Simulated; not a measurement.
Unnamed-code run on KCdF3 (Pm-3m, 5 atoms in the cell): self-consistent single point.

Method of the run: LDA (PW92), PAW files made with PBE (plane waves; the unnamed code).

```xyz
5
Lattice="4.3821 0.0000 0.0000 0.0000 4.3821 0.0000 0.0000 0.0000 4.3821" Properties=species:S:1:pos:R:3 pbc="T T T"
K      0.0000     0.0000     0.0000
Cd     2.1910     2.1910     2.1910
F      0.0000     2.1910     2.1910
F      2.1910     0.0000     2.1910
F      2.1910     2.1910     0.0000
```

Reference input (self-consistent single point, DFT, PBEsol, plane waves, PAW files made with PBE): basis.ecutwfc = 30.9 Ry; kpoints.mp_grid.grid = 6 6 6; hamiltonian.xc = pbesol; hamiltonian.pseudopotentials = {kind: paw} (the program's default PAW files); scf.occupations.method = fermi_dirac; scf.occupations.width = 0.0037 Ry. This run's input differs from it in these lines:

Unnamed-code input:
```diff
@@ -16,3 +16,3 @@
 hamiltonian:
-  xc: pbesol
+  xc: lda
   pseudopotentials: { paw: { folder: ./paw }, kind: paw }
```

Output, abridged:

```
SCF iter   1: F=—  HF=-12008.606764 eV  |F-HF|=—  |Δ(HF+E_count)|=         —  Δρ=2.14e-1  dr2=3.22e1  ethr=3.10e-3  ⟨swp⟩=6.5  Hψ=2639  notcnv=0
all-band conjugate gradients solve this SCF's bands
preconditioner: auto → Resta (q_TF=auto, 2.502 Å⁻¹)
SCF iter   2: F=—  HF=-11999.913957 eV  |F-HF|=—  |Δ(HF+E_count)|=    8.69e0  Δρ=7.71e-2  dr2=2.76e0  ethr=3.10e-3  ⟨swp⟩=4.0  Hψ=1673  notcnv=0  defer=18
   [... lines left out ...]
SCF iter   6: F=—  HF=-11999.049512 eV  |F-HF|=—  |Δ(HF+E_count)|=   4.99e-4  Δρ=5.56e-4  dr2=1.97e-4  ethr=7.59e-6  ⟨swp⟩=2.4  Hψ=985  notcnv=0  defer=19
SCF iter   7: F=—  HF=-11999.049500 eV  |F-HF|=—  |Δ(HF+E_count)|=   1.12e-5  Δρ=7.68e-5  dr2=8.84e-6  ethr=3.94e-7  ⟨swp⟩=2.0  Hψ=1047  notcnv=0  defer=19
SCF iter   8: F=—  HF=-11999.049508 eV  |F-HF|=—  |Δ(HF+E_count)|=   8.11e-6  Δρ=1.63e-5  dr2=4.56e-7  ethr=1.77e-8  ⟨swp⟩=2.0  Hψ=875  notcnv=0  defer=19
SCF iter   9: F=-11999.049508 eV  HF=-11999.049508 eV  |F-HF|=5.60e-10  |Δ(HF+E_count)|=   1.16e-7  Δρ=3.03e-6  dr2=1.22e-8  ethr=2.00e-10  ⟨swp⟩=10.5  Hψ=2683  notcnv=0
SCF 1 converged in 9 iterations: F = -11999.049508 eV  dr2 = 1.22e-8
Free energy (F): -11999.049508 eV
Internal energy: -11999.049508 eV  (E = F + TS)
E sigma→0 (E₀):  -11999.049508 eV
Fermi energy:    5.123267 eV
--- Forces (eV/Å), atoms counted from 1 ---
  atom   1  K     -0.00000000     0.00000000    -0.00000000
   [... zero for the other atoms too ...]
--- Stress (GPa, compression-positive) ---
       -3.519380      -0.000000       0.000000
       -0.000000      -3.519380       0.000000
        0.000000       0.000000      -3.519380
  P = ⅓ Tr σ = -3.5194 GPa (-35.194 kbar)
  The stress holds the Pulay correction. Without it, at fixed plane waves, as pw.x and ABINIT print it: P = -3.9079 GPa
```

The run converged in 9 iterations. Against the reference run the pressure goes from 0.14 to -3.52 GPa and the gap on the mesh goes from 2.961 to 2.807 eV.

The starting cell comes from a database of computed structures (which also holds hypothetical and non-ambient phases and stackings), without a prior relaxation at this level. With a pressure of about -4 GPa the cell is away from its equilibrium volume at this level. The unnamed code's pressure includes its estimate of the finite-basis (Pulay) stress.
